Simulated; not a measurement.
## SiC (model structure, NiAs type, P6₃/mmc, No. 194, 4 atoms in the cell): formation enthalpy by level of theory

No measured value is used here.

```
level (code)         value (eV/atom)
-------------------  ---------------
PBE                   0.578
PBEsol                0.445
PBE-D3(BJ)            0.433
```

Values are static-lattice energies relative to diamond-type Si and graphite. Each level is taken at its own relaxed cell. The program's density-functional and Hartree–Fock values are scalar-relativistic unless marked +SOC, with PAW data made under PBE.

A model structure was made by putting elements into a prototype or built by hand; it is no filed structure, need not be a known phase, and can be a saddle point held by its symmetry.

The program is an electronic-structure code.
